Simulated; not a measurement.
Consider CdI2 in the CdI2 type structure (space group P-3m1, No. 164; layered, stacked along the Cartesian z axis).

```
CdI2
1.0
    4.15270     0.00000     0.00000
   -2.07635     3.59635     0.00000
    0.00000     0.00000     6.55084
Cd I
1 2
Cartesian
  0.00000   0.00000   0.00000
  2.07635   1.19878   1.71104
  0.00000   2.39756   4.83980
```

Cartesian axes are those of the cell as printed.

The values are results of PBEsol-D3(BJ), no SOC, not measurements.

Before the change:

The band gap is 2.17 eV.

Perturbation: tensor shear ε_xz = +1.43 % (engineering shear γ = 0.0286); the atoms relax in the strained cell.

Question: What does the calculation give for the band gap after the change?

Answer: The band gap falls by 0.028 eV, from 2.17 eV to 2.15 eV.

Question: Predict the new largest internal atomic displacement.

Answer: The largest internal atomic displacement amounts to 0.025 Å.

Question: Estimate the effect on the energy relative to the base.

Answer: The energy increases by 0.7 meV/atom.

With I present, leaving out spin-orbit coupling can change the band edges. No phonon test of stability was made.
